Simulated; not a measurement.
Input:

```yaml
crystal:
  lattice:
    - [5.33677, 0.00000, 0.00000]
    - [0.00000, 5.33677, 0.00000]
    - [0.00000, 0.00000, 18.79633]
  atoms:
    - { symbol: Sn, position: [0.50000, 0.00000, 0.55495] }
    - { symbol: Sn, position: [0.00000, 0.50000, 0.44505] }
    - { symbol: Se, position: [0.00000, 0.00000, 0.50000] }
    - { symbol: Se, position: [0.50000, 0.50000, 0.50000] }
```

Calculation: PBEsol, rigid bands (plane waves, PAW, scalar-relativistic). Condition of this run: biaxial strain +5 %. How the cell was made: a hypothetical litharge-type SnSe sheet, cell and atoms relaxed with PBEsol, then strained without relaxing the atoms again.

What in-plane conductivity effective mass do dilute electrons have at 300 K?

0.51 mₑ.

And the band gap?

1.20 eV at this level; semilocal functionals usually underestimate gaps.

Rigid bands, one relaxation time for all states, no polarons. Spin-orbit coupling is left out; it can shift and split the band edges, and so change the gap and the masses.
